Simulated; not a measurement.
**ZnS under load (space group R3m): band-edge transport data**

Input:

```xyz
2
Lattice="-0.0186 2.6766 2.6766 2.6766 -0.0186 2.6766 2.6766 2.6766 -0.0186" Properties=species:S:1:pos:R:3 pbc="T T T"
Zn    -0.0034    -0.0034    -0.0034
S      1.3371     1.3371     1.3371
```

Level of theory: PBE with spin-orbit coupling, rigid bands (plane waves, PAW). Condition of this run: biaxial stress in (111) of -1 GPa (compression positive) (the target of the relaxation). How the cell was made: cell and atoms relaxed with PBEsol, then loaded as said.

```yaml
band_gap: 2.14 eV
electron conductivity mass (300 K, dilute): 0.187 mₑ
hole conductivity mass (300 K, dilute): 0.76 mₑ
effective density of states N_c (300 K): 2.0e18 cm⁻³
effective density of states N_v (300 K): 2.8e19 cm⁻³
density_of_states_mass_electrons: 0.183 mₑ
density_of_states_mass_holes: 1.08 mₑ
Seebeck coefficient, n-type 1e19 cm⁻³, 300 K: -108 μV/K
Seebeck coefficient, p-type 1e19 cm⁻³, 300 K: 362 μV/K
best p-type power factor at 300 K for τ = 10 fs (best axis; densities from 1e16 to 1e21 cm⁻³ tried, whether or not they can be reached): 16.4 μW/(cm·K²) at 3e20 cm⁻³
```

Rigid bands; masses and Seebeck coefficients take one relaxation time τ for all states and one kind of carrier; polarons and phonon drag are left out. Geometry: cell and atoms relaxed with PBEsol.
